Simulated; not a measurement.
A structure of tetragonal WSi2 (1 0 0) on silicon (1 1 1) (film strained to the substrate, started from cuts of the bulks and a machine-learned relaxation; slabs Si40 and W12Si24, which can lie off the formulas) off equilibrium:

```yaml
crystal:
  lattice:
    - [6.69925, -0.00003, -0.04748]
    - [-0.00010, 7.73572, -0.02082]
    - [-2.70529, -2.80842, 25.88816]
  atoms:
    - { symbol: Si, position: [0.36798, 0.06921, 0.03281] }
    - { symbol: Si, position: [0.36076, 0.55493, 0.01783] }
    - { symbol: Si, position: [0.86423, 0.89849, 0.02615] }
    - { symbol: Si, position: [0.86477, 0.22337, 0.02586] }
    - { symbol: Si, position: [0.40841, 0.09868, 0.12168] }
    - { symbol: Si, position: [0.40037, 0.59400, 0.11184] }
    - { symbol: Si, position: [0.90179, 0.85396, 0.11464] }
    - { symbol: Si, position: [0.90171, 0.33587, 0.11425] }
    - { symbol: Si, position: [0.74851, 0.60496, 0.14092] }
    - { symbol: Si, position: [0.75294, 0.10915, 0.15082] }
    - { symbol: Si, position: [0.24707, 0.36039, 0.14623] }
    - { symbol: Si, position: [0.24828, 0.85379, 0.14566] }
    - { symbol: Si, position: [0.78765, 0.64137, 0.23405] }
    - { symbol: Si, position: [0.78676, 0.14449, 0.24122] }
    - { symbol: Si, position: [0.28409, 0.39246, 0.23813] }
    - { symbol: Si, position: [0.28687, 0.88834, 0.23742] }
    - { symbol: Si, position: [0.13408, 0.14979, 0.26871] }
    - { symbol: Si, position: [0.13192, 0.65307, 0.26849] }
    - { symbol: Si, position: [0.63444, 0.89979, 0.26800] }
    - { symbol: Si, position: [0.63115, 0.40959, 0.26778] }
    - { symbol: Si, position: [0.17412, 0.17969, 0.36002] }
    - { symbol: Si, position: [0.17637, 0.68572, 0.36016] }
    - { symbol: Si, position: [0.67768, 0.93635, 0.35982] }
    - { symbol: Si, position: [0.67195, 0.44598, 0.35946] }
    - { symbol: Si, position: [0.52177, 0.70769, 0.39357] }
    - { symbol: Si, position: [0.52157, 0.20047, 0.38692] }
    - { symbol: Si, position: [0.01972, 0.44351, 0.38728] }
    - { symbol: Si, position: [0.02280, 0.94139, 0.39331] }
    - { symbol: Si, position: [0.55584, 0.75160, 0.48649] }
    - { symbol: Si, position: [0.55231, 0.24053, 0.47746] }
    - { symbol: Si, position: [0.05158, 0.47071, 0.47778] }
    - { symbol: Si, position: [0.05642, 0.96655, 0.48626] }
    - { symbol: Si, position: [0.89631, 0.23086, 0.50791] }
    - { symbol: Si, position: [0.90070, 0.71823, 0.51703] }
    - { symbol: Si, position: [0.40117, 0.02282, 0.51699] }
    - { symbol: Si, position: [0.39666, 0.50261, 0.50779] }
    - { symbol: Si, position: [0.92672, 0.24584, 0.59773] }
    - { symbol: Si, position: [0.92986, 0.59031, 0.60003] }
    - { symbol: Si, position: [0.43003, 0.21262, 0.59991] }
    - { symbol: Si, position: [0.42785, 0.55399, 0.59770] }
    - { symbol: W, position: [0.98243, 0.94598, 0.72134] }
    - { symbol: W, position: [0.48299, 0.94547, 0.72107] }
    - { symbol: Si, position: [0.19751, 0.07640, 0.65476] }
    - { symbol: Si, position: [0.71107, 0.07517, 0.65379] }
    - { symbol: Si, position: [0.98084, 0.27625, 0.71855] }
    - { symbol: Si, position: [0.48121, 0.27516, 0.71786] }
    - { symbol: W, position: [0.20306, 0.42146, 0.65666] }
    - { symbol: W, position: [0.70341, 0.42182, 0.65724] }
    - { symbol: Si, position: [0.98101, 0.61389, 0.71787] }
    - { symbol: Si, position: [0.48044, 0.61318, 0.71848] }
    - { symbol: Si, position: [0.21045, 0.76632, 0.65382] }
    - { symbol: Si, position: [0.69762, 0.76540, 0.65464] }
    - { symbol: W, position: [0.03636, 0.99131, 0.84334] }
    - { symbol: W, position: [0.53378, 0.99107, 0.84306] }
    - { symbol: Si, position: [0.25798, 0.13346, 0.78091] }
    - { symbol: Si, position: [0.75891, 0.13373, 0.78100] }
    - { symbol: Si, position: [0.03607, 0.32532, 0.84214] }
    - { symbol: Si, position: [0.53316, 0.32491, 0.84204] }
    - { symbol: W, position: [0.25790, 0.46751, 0.77964] }
    - { symbol: W, position: [0.75851, 0.46818, 0.78132] }
    - { symbol: Si, position: [0.03647, 0.65670, 0.84202] }
    - { symbol: Si, position: [0.53273, 0.65656, 0.84216] }
    - { symbol: Si, position: [0.25851, 0.80269, 0.78075] }
    - { symbol: Si, position: [0.75776, 0.80221, 0.78108] }
    - { symbol: W, position: [0.08253, 0.03665, 0.96556] }
    - { symbol: W, position: [0.59527, 0.03692, 0.96525] }
    - { symbol: Si, position: [0.31282, 0.18304, 0.90628] }
    - { symbol: Si, position: [0.81161, 0.18099, 0.90409] }
    - { symbol: Si, position: [0.08680, 0.37457, 0.96754] }
    - { symbol: Si, position: [0.59002, 0.37398, 0.96766] }
    - { symbol: W, position: [0.30962, 0.51253, 0.90045] }
    - { symbol: W, position: [0.81222, 0.51478, 0.90629] }
    - { symbol: Si, position: [0.08642, 0.69987, 0.96762] }
    - { symbol: Si, position: [0.59016, 0.70079, 0.96788] }
    - { symbol: Si, position: [0.31273, 0.84599, 0.90641] }
    - { symbol: Si, position: [0.81129, 0.84674, 0.90389] }
```

The numbers are results of PBE (plane waves to 420 eV, PAW), not measurements. Spin–orbit coupling is left out; the runs are not spin-polarised. Its k-point mesh 4×4×1, Fermi–Dirac width 0.05 eV.

What forces act on the atoms (eV/Å, in the order given), and what is the pressure?


```json
[
 {"atom": "Si1", "Fx": "0.025", "Fy": "-0.050", "Fz": "0.032"},
 {"atom": "Si2", "Fx": "0.004", "Fy": "0.022", "Fz": "0.042"},
 {"atom": "Si3", "Fx": "0.009", "Fy": "-0.021", "Fz": "-0.005"},
 {"atom": "Si4", "Fx": "-0.005", "Fy": "0.003", "Fz": "-0.020"},
 {"atom": "Si5", "Fx": "0.001", "Fy": "0.044", "Fz": "0.011"},
 {"atom": "Si6", "Fx": "-0.059", "Fy": "-0.022", "Fz": "0.026"},
 {"atom": "Si7", "Fx": "0.023", "Fy": "0.007", "Fz": "0.019"},
 {"atom": "Si8", "Fx": "0.020", "Fy": "0.016", "Fz": "0.035"},
 {"atom": "Si9", "Fx": "-0.004", "Fy": "-0.009", "Fz": "-0.039"},
 {"atom": "Si10", "Fx": "0.007", "Fy": "0.007", "Fz": "0.042"},
 {"atom": "Si11", "Fx": "0.000", "Fy": "0.020", "Fz": "0.031"},
 {"atom": "Si12", "Fx": "-0.011", "Fy": "-0.042", "Fz": "0.012"},
 {"atom": "Si13", "Fx": "-0.005", "Fy": "-0.006", "Fz": "0.044"},
 {"atom": "Si14", "Fx": "0.002", "Fy": "0.003", "Fz": "-0.006"},
 {"atom": "Si15", "Fx": "-0.003", "Fy": "-0.014", "Fz": "-0.017"},
 {"atom": "Si16", "Fx": "-0.002", "Fy": "0.021", "Fz": "0.008"},
 {"atom": "Si17", "Fx": "0.014", "Fy": "-0.009", "Fz": "-0.016"},
 {"atom": "Si18", "Fx": "0.004", "Fy": "-0.002", "Fz": "-0.048"},
 {"atom": "Si19", "Fx": "-0.008", "Fy": "0.000", "Fz": "-0.014"},
 {"atom": "Si20", "Fx": "-0.001", "Fy": "-0.005", "Fz": "-0.005"},
 {"atom": "Si21", "Fx": "-0.008", "Fy": "0.018", "Fz": "-0.012"},
 {"atom": "Si22", "Fx": "0.006", "Fy": "-0.004", "Fz": "-0.009"},
 {"atom": "Si23", "Fx": "-0.003", "Fy": "0.006", "Fz": "-0.016"},
 {"atom": "Si24", "Fx": "0.004", "Fy": "-0.015", "Fz": "-0.012"},
 {"atom": "Si25", "Fx": "-0.003", "Fy": "0.002", "Fz": "-0.050"},
 {"atom": "Si26", "Fx": "0.017", "Fy": "0.010", "Fz": "0.002"},
 {"atom": "Si27", "Fx": "-0.001", "Fy": "-0.021", "Fz": "0.017"},
 {"atom": "Si28", "Fx": "-0.017", "Fy": "0.001", "Fz": "-0.046"},
 {"atom": "Si29", "Fx": "0.033", "Fy": "-0.046", "Fz": "0.007"},
 {"atom": "Si30", "Fx": "-0.004", "Fy": "0.002", "Fz": "-0.038"},
 {"atom": "Si31", "Fx": "-0.005", "Fy": "-0.004", "Fz": "-0.034"},
 {"atom": "Si32", "Fx": "0.010", "Fy": "0.033", "Fz": "0.031"},
 {"atom": "Si33", "Fx": "-0.002", "Fy": "0.021", "Fz": "0.008"},
 {"atom": "Si34", "Fx": "0.004", "Fy": "-0.036", "Fz": "0.032"},
 {"atom": "Si35", "Fx": "-0.012", "Fy": "0.055", "Fz": "0.031"},
 {"atom": "Si36", "Fx": "-0.019", "Fy": "-0.032", "Fz": "0.013"},
 {"atom": "Si37", "Fx": "-0.003", "Fy": "-0.018", "Fz": "0.015"},
 {"atom": "Si38", "Fx": "0.019", "Fy": "0.013", "Fz": "0.012"},
 {"atom": "Si39", "Fx": "0.013", "Fy": "-0.017", "Fz": "0.018"},
 {"atom": "Si40", "Fx": "-0.020", "Fy": "0.012", "Fz": "0.014"},
 {"atom": "W41", "Fx": "-0.013", "Fy": "0.020", "Fz": "-0.020"},
 {"atom": "W42", "Fx": "0.005", "Fy": "-0.021", "Fz": "-0.013"},
 {"atom": "Si43", "Fx": "0.006", "Fy": "-0.022", "Fz": "0.012"},
 {"atom": "Si44", "Fx": "-0.005", "Fy": "0.015", "Fz": "0.018"},
 {"atom": "Si45", "Fx": "-0.012", "Fy": "-0.010", "Fz": "0.011"},
 {"atom": "Si46", "Fx": "0.006", "Fy": "-0.009", "Fz": "0.021"},
 {"atom": "W47", "Fx": "-0.006", "Fy": "0.026", "Fz": "-0.030"},
 {"atom": "W48", "Fx": "-0.012", "Fy": "-0.018", "Fz": "-0.014"},
 {"atom": "Si49", "Fx": "0.011", "Fy": "0.014", "Fz": "0.021"},
 {"atom": "Si50", "Fx": "-0.006", "Fy": "0.012", "Fz": "0.014"},
 {"atom": "Si51", "Fx": "-0.001", "Fy": "-0.007", "Fz": "0.020"},
 {"atom": "Si52", "Fx": "0.002", "Fy": "0.025", "Fz": "0.010"},
 {"atom": "W53", "Fx": "-0.007", "Fy": "0.000", "Fz": "-0.024"},
 {"atom": "W54", "Fx": "0.008", "Fy": "0.009", "Fz": "-0.004"},
 {"atom": "Si55", "Fx": "-0.009", "Fy": "0.007", "Fz": "0.004"},
 {"atom": "Si56", "Fx": "0.007", "Fy": "0.005", "Fz": "0.006"},
 {"atom": "Si57", "Fx": "-0.009", "Fy": "-0.022", "Fz": "-0.010"},
 {"atom": "Si58", "Fx": "0.010", "Fy": "-0.013", "Fz": "-0.001"},
 {"atom": "W59", "Fx": "-0.007", "Fy": "0.005", "Fz": "-0.038"},
 {"atom": "W60", "Fx": "-0.002", "Fy": "0.004", "Fz": "0.019"},
 {"atom": "Si61", "Fx": "-0.025", "Fy": "0.001", "Fz": "-0.005"},
 {"atom": "Si62", "Fx": "0.032", "Fy": "0.003", "Fz": "-0.016"},
 {"atom": "Si63", "Fx": "0.012", "Fy": "-0.013", "Fz": "0.009"},
 {"atom": "Si64", "Fx": "-0.001", "Fy": "-0.006", "Fz": "0.008"},
 {"atom": "W65", "Fx": "-0.023", "Fy": "0.028", "Fz": "-0.012"},
 {"atom": "W66", "Fx": "0.005", "Fy": "-0.010", "Fz": "0.010"},
 {"atom": "Si67", "Fx": "-0.006", "Fy": "0.012", "Fz": "-0.031"},
 {"atom": "Si68", "Fx": "0.006", "Fy": "-0.010", "Fz": "-0.018"},
 {"atom": "Si69", "Fx": "-0.051", "Fy": "-0.038", "Fz": "-0.029"},
 {"atom": "Si70", "Fx": "0.053", "Fy": "0.011", "Fz": "-0.023"},
 {"atom": "W71", "Fx": "0.004", "Fy": "-0.001", "Fz": "0.051"},
 {"atom": "W72", "Fx": "-0.008", "Fy": "0.008", "Fz": "0.027"},
 {"atom": "Si73", "Fx": "-0.034", "Fy": "0.058", "Fz": "-0.037"},
 {"atom": "Si74", "Fx": "0.044", "Fy": "0.007", "Fz": "-0.040"},
 {"atom": "Si75", "Fx": "0.005", "Fy": "0.004", "Fz": "-0.011"},
 {"atom": "Si76", "Fx": "0.001", "Fy": "-0.018", "Fz": "0.000"}
]
```

Pressure: -1.44 GPa.
